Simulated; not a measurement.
Start from IrO$_{2}$ in the rutile structure (space group P4_2/mnm, No. 136; a = 4.472 Å, c = 3.154 Å).

Perturbation: full substitution Ir → Pb, then cell and atoms are relaxed.

Levels (PAW, earlier PAW set): PBEsol (420 eV, spin-orbit coupling left out); PBEsol+SOC (420 eV, noncollinear with spin-orbit coupling).

The geometry is relaxed with PBEsol.

```
Quantity           Value
---------------  -------
PBEsol pressure  0.0 GPa
```

With PBEsol+SOC at the same geometry, the pressure goes from zero to -0.4 GPa.

Single points use the geometry relaxed with PBEsol. Differences between runs with and without spin-orbit coupling are approximate. No phonon test of stability was made. The runs without spin-orbit coupling are not spin-polarised. Gaps under 0.05 eV, about the width of the smearing, are given as zero.
